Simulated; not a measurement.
**CrPdO2, response to strain**

Base system: CrPdO₂ (space group R-3m, No. 166; a = 2.916 Å, c = 17.949 Å (hexagonal axes); ferromagnetic; a model cell, its experimental status unchecked; relaxed with 0.1 eV smearing).

Strains are applied to the cell and any free atomic positions relax.

Level of theory: PBEsol, no SOC.

Candidates:
(a) isotropic strain +2.24 %
(b) isotropic strain +1.75 %
(c) isotropic strain −2.70 %

Notes on the quantities. energy relative to the base: free energy F.

Order them by energy relative to the base, lowest first.

(b) isotropic strain +1.75 % (+18 meV/atom), (a) isotropic strain +2.24 % (+29 meV/atom), (c) isotropic strain −2.70 % (+52 meV/atom)

Whether these cells are dynamically stable was not tested. No Hubbard U is applied and the magnetic state is the run's own (CrPdO2 ferromagnetic); small cells can't hold the antiferromagnetic order that many such compounds have, so gaps and moments can be off.
